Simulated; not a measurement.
MnO, pressure series

Take MnO in the rock salt structure (space group Fm-3m, No. 225; a = 4.335 Å; ferromagnetic) as the base.

Cell and atoms are relaxed at each pressure.

Computed with PBEsol (PAW, no spin-orbit coupling).

```tsv
pressure (GPa)	volume per atom (Å³/atom)
-2	10.370
-1	10.276
0	10.184
0.3	?
0.7	10.119
3	9.920
5	9.778
7.5	9.617
10	9.464
```

Fit the third-order Birch–Murnaghan form P(V) = (3B₀/2)[(V₀/V)^(7/3) − (V₀/V)^(5/3)]·[1 + (3/4)(B₀′ − 4)((V₀/V)^(2/3) − 1)] (squares taken in P) to the rows shown and predict the withheld row.

Least squares on the printed values gives V₀ = 10.179 Å³/atom, B₀ = 111 GPa, B₀′ = 5.9; this predicts 10.152 Å³/atom, and the run gives 10.156 Å³/atom, 0.004 higher.

Measured bulk modulus of MnO: 154 GPa (room temperature; as listed in arXiv:2001.10975); the computed value is for a static lattice, so the two differ by thermal effects too.

Load acts through the strain it causes; cell and atoms are relaxed under it. No phonon test of stability was made. Competing high-pressure phases were not computed. No Hubbard U is applied and the magnetic state is the run's own (MnO ferromagnetic); small cells can't hold the antiferromagnetic order that many such compounds have, so gaps and moments can be off. In its common phase, real MnO is an antiferromagnetic insulator at low temperature.
